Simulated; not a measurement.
Cost and result by functional for the adsorption energy of H on monolayer hBN, one in a 3x3 cell, started at the site 'hollow B', in the program (plane waves, PAW). Single points on the PBE structure, on one kind of machine; costs are rough ratios of the slab run's core time (references not counted) to the cheapest single point. r2SCAN's cost holds its higher cutoff (500 against 420 eV). Differences are taken against r2SCAN for comparison alone: no measured value is at hand, so the table doesn't rank accuracy. The points keep PBE's geometry, so the relaxation of a polaron and the settling of charge on one site are left out.

Slab: 19 atoms; k 3x3x1, smearing 0.01 eV, dipole-corrected; 1 atoms held, the rest relaxed; no symmetry held; spin-polarised, ending with about 1.0 μB a cell; orders that need a larger cell were not tried, no spin-orbit, no U, no dispersion correction. At the end it is bonded to B. In PBE it is, or lies within 0.03 eV of, the lowest of the starts that converged. These notes are the PBE run's. r2SCAN: The program's check for a lower electronic state was not made. Adsorption energies are against ½ H2(g). A negative adsorption energy means that the adsorbate is more stable on the surface than in its reference.

```csv
functional,relative cost,adsorption energy (eV),less r2SCAN (eV)
RPBE,1,2.38,0.02
r2SCAN,1,2.36,0.00
PBE (the relaxed run's value),–,2.28,-0.08
```

The values span 0.10 eV, while the single points' costs differ by a factor of roughly 1. Differences are of unrounded values.

The program is a first-principles code.
